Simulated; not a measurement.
Surface energy of the (110) surface of rock-salt PbSe in its 1x1 cell (cut with top plane Pb + Se, bottom plane Pb + Se), outermost plane spacing 2.20 Å in the ideal cut, worked from total energies, which count from the potentials' own zero.

Computed with HSE06, at the PBE geometry (plane waves to 420 eV, PAW).

Set-up: 12 atoms, Pb6Se6, 11.0 Å thick at the start; mesh 4x3x1; 0.025 eV smearing; dipole correction on; single point; on the structure that PBE left under its start's symmetry; no spin, no spin-orbit, no U.

```csv
quantity,value
"slab, Pb6Se6",-104289.6360 eV
"bulk cell, PbSe, on the slab's in-plane mesh",-17381.7836 eV
area of one face,27.335 Å²
```

**Question.** What surface energy follows, as the mean over the slab's two faces?

**Answer.** the slab holds N = 6 bulk cells, so E(slab) − N·E(bulk) = 1.066 eV. Divided by 2A = 54.67 Å² this is 19.5 meV/Å², and with 1 eV/Å² = 16.02 J/m², γ = 0.31 J/m².
